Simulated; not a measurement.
Start of a relaxation of Al0.75Ga0.25N (zinc blende type, (110) cell of 16 atoms) strained to GaN (held in plane at the lattice of GaN; the alloy is one fixed pattern in a 16-atom cell, repeated, and so ordered):

```
CELL_PARAMETERS angstrom
      6.43267     0.00000     0.00000
      0.00000     9.09706     0.00000
      0.00000     0.00000     3.08114
ATOMIC_POSITIONS crystal
  Al 0.00000 0.00000 0.00000
  Al 0.00000 0.50000 0.00000
  Ga 0.50000 0.00000 0.00000
  Ga 0.50000 0.50000 0.00000
  N  0.25000 0.12500 0.00000
  N  0.25000 0.62500 0.00000
  N  0.75000 0.12500 0.00000
  N  0.75000 0.62500 0.00000
  Al 0.25000 0.25000 0.50000
  Al 0.25000 0.75000 0.50000
  Al 0.75000 0.25000 0.50000
  Al 0.75000 0.75000 0.50000
  N  0.00000 0.37500 0.50000
  N  0.00000 0.87500 0.50000
  N  0.50000 0.37500 0.50000
  N  0.50000 0.87500 0.50000
```

Calculation: PBE (plane waves to 420 eV, PAW). Spin–orbit coupling is left out. Its k-point mesh 5×4×10, Fermi–Dirac width 0.01 eV.

Held fixed: cell quantities a, b, angles; free forces relaxed under 0.015 eV/Å.

Question: What does it relax into, and how much energy is released?

Answer: The energy falls by 0.221 eV, and the end has space group Pmm2, which the start had and the run cannot lower.

```
CELL_PARAMETERS angstrom
      6.43267     0.00000     0.00000
      0.00000     9.09706     0.00000
      0.00000     0.00000     3.10582
ATOMIC_POSITIONS crystal
  Al 0.00000 0.00086 0.00000
  Al 0.00000 0.50086 0.00000
  Ga 0.50000 0.00119 0.00000
  Ga 0.50000 0.50119 0.00000
  N  0.24285 0.12696 0.00000
  N  0.24285 0.62696 0.00000
  N  0.75715 0.12696 0.00000
  N  0.75715 0.62696 0.00000
  Al 0.24696 0.25090 0.50000
  Al 0.24696 0.75090 0.50000
  Al 0.75304 0.25090 0.50000
  Al 0.75304 0.75090 0.50000
  N  0.00000 0.37546 0.50000
  N  0.00000 0.87546 0.50000
  N  0.50000 0.36676 0.50000
  N  0.50000 0.86676 0.50000
```
